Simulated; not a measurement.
The parent structure is CdGeAs2 in the chalcopyrite structure (space group I-42d, No. 122).

```
CELL_PARAMETERS angstrom
     -3.02384     3.02384     5.74418
      3.02384    -3.02384     5.74418
      3.02384     3.02384    -5.74418
ATOMIC_POSITIONS crystal
  Cd 0.00000 0.00000 0.00000
  Cd 0.75000 0.25000 0.50000
  Ge 0.50000 0.50000 0.00000
  Ge 0.25000 0.75000 0.50000
  As 0.87500 0.84828 0.47328
  As 0.15172 0.62500 0.02672
  As 0.37500 0.40172 0.52672
  As 0.59828 0.12500 0.97328
```

Cartesian axes are those of the cell as printed.

Level of theory: Kohn–Sham DFT with the PBE functional, run with PAW and 420 eV plane waves, spin-orbit coupling left out.

For the base:

```
Property                        Result
-----------------------------  -------
Shortest interatomic distance  2.484 Å
```

It is then changed as follows: a pure shear with ε_xz = ε_zx = 0.0040; the atoms relax in the strained cell.

Q: How does this affect the shortest interatomic distance?

A: The shortest interatomic distance decreases by 0.003 Å (2.484 Å → 2.481 Å).

Q: Predict the new stress.

A: The stress (xx, yy, zz, yz, xz, xy; compression positive) comes out as (-0.01, -0.01, 0.00, 0.00, -0.29, 0.00) GPa.

Q: What happens to the energy relative to the base?

A: The energy stays essentially unchanged.

No phonon test of stability was made.
